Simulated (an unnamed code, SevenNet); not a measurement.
For YSi2 (P6/mmm, No. 191, 3 atoms in the cell; start COD 4344493), the machine-learned potential SevenNet-0 (trained on PBE and PBE+U data) gives:

| Property | Value |
|---|---|
| lattice parameter a | 4.108 Å |
| lattice parameter c | 3.954 Å |

Task: What does r²SCAN+rVV10 in the unnamed code (plane waves, PAW) give for the same quantities?

Result: 
- lattice constant a: 4.060 Å (falls by 1.2 %)
- lattice parameter c: 3.982 Å (grows by 0.7 %)

Changes are worked out from the printed values.

Unless a cell is named, each level is at its own relaxed cell (SevenNet-0 19.26, r²SCAN+rVV10 18.95 Å³/atom).

The cell is an idealised AlB2-type one with every silicon site filled. Real hexagonal yttrium disilicide has silicon vacancies, so these lattice parameters are not those of the real phase.

The crystal itself was run without spin with r²SCAN+rVV10; a magnetic state was not tried in these runs.

Caveats: the relaxation could not lower the start's symmetry, so the cell can be a saddle point above a distorted one (SevenNet-0, r²SCAN+rVV10). The unnamed code's density-functional and Hartree–Fock values are scalar-relativistic unless marked +SOC, with PAW data made under PBE.

The unnamed code is a first-principles code.
